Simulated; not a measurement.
System: YN (model structure, started from the GeS type, Fm-3m, No. 225, 8 atoms in the cell). Method: PBE0 (plane waves, PAW).

Run with plane-wave cutoff 460 eV, 4×6×6 k mesh (along the axes of the cell as run), Fermi–Dirac smearing 0.01 eV, scalar-relativistic PAW data made under PBE.

Cell (relaxed with PBEsol):

```
YN
1.0
    9.71243     0.00000     0.00000
    0.00000     3.43401     0.00000
    0.00000     0.00000     3.43407
Y N
4 4
Direct
  0.12500   0.25000   0.25000
  0.37500   0.75000   0.75000
  0.87500   0.75000   0.75000
  0.62500   0.25000   0.25000
  0.87500   0.25000   0.25000
  0.62500   0.75000   0.75000
  0.12500   0.75000   0.75000
  0.37500   0.25000   0.25000
```

Q: What does this level give for the band gap and smallest direct gap on the k points sampled?

A: 
* **band gap**: 1.69 eV (on the SCF k mesh)
* **smallest direct gap on the k points sampled**: 1.71 eV

Note: cell and atoms aren't relaxed at this level (pressure 2.9 GPa).

Spin–orbit coupling is not included.

Cost on a shared machine: around 4 core-minutes (rough).

A model structure was made by putting elements into a prototype or built by hand; here it ended with the formula and space group of a phase in our tables.

The program is a first-principles code.
